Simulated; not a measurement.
A stack in vacuum: 2 layers of WTe2, started at parallel, no shift (WTe2 trigonal-prismatic (1H), a metastable form; facing Te atop Te, which symmetry holds and which is mostly a maximum against sliding).

Methods: PBE+D3(BJ) (plane waves to 420 eV, PAW); PBE+D3(BJ) with spin-orbit coupling (plane waves to 420 eV, PAW); HSE06 (plane waves to 420 eV, PAW). Geometries and values that name no level are of the first. Values not marked SOC have no spin–orbit coupling. Its k-point mesh 9×9×1, Fermi–Dirac width 0.01 eV. HSE06 ran on meshes of its own (9×9×1); its edges and gaps are taken over the mesh and over extra points off it, mostly where PBE has its edges. A dipole correction is on.

### Question
Predict its spacing, binding and gap.

### Answer
The gap between facing atomic planes is 3.98 Å. The step of the vacuum level across the stack (top less bottom) comes out as 0.00 eV and the interaction energy of the frozen layers is -23.0 meV/Å². The interaction energy without the D3 term at this geometry comes out as +4.6 meV/Å² and the PBE gap over the mesh and listed points off it is 1.15 eV, indirect (lowest direct gap 1.17 eV). The valence and conduction edges under the vacuum level of the lower face is 4.62 and 3.47 eV, the HSE06 gap at the same geometry comes out as 1.56 eV and the PBE+SOC gap at the same geometry is 0.82 eV.
